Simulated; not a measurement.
Start of a relaxation of wurtzite BeO strained to zinc-blende BN (strained as in a stack):

```
CELL_PARAMETERS angstrom
      2.56315     0.00000     0.00000
     -1.28157     2.21975     0.00000
      0.00000     0.00000     4.52522
ATOMIC_POSITIONS crystal
  Be 0.66667 0.33333 0.49911
  Be 0.33333 0.66667 0.99911
  O  0.66667 0.33333 0.87689
  O  0.33333 0.66667 0.37689
```

Calculation: PBE (plane waves to 420 eV, PAW). No spin–orbit coupling. Its k-point mesh 12×12×6, Fermi–Dirac width 0.01 eV.

Held fixed: cell quantities a, b, gamma; free forces relaxed under 0.02 eV/Å.

Problem. What does it relax into, and how much energy is released?

Solution. The energy falls by 0.019 eV, and the end has space group P6_3mc, which the start had and the run cannot lower.

```
CELL_PARAMETERS angstrom
      2.56315     0.00000     0.00000
     -1.28157     2.21975     0.00000
      0.00000     0.00000     4.48586
ATOMIC_POSITIONS crystal
  Be 0.66667 0.33333 0.50342
  Be 0.33333 0.66667 0.00342
  O  0.66667 0.33333 0.87258
  O  0.33333 0.66667 0.37258
```
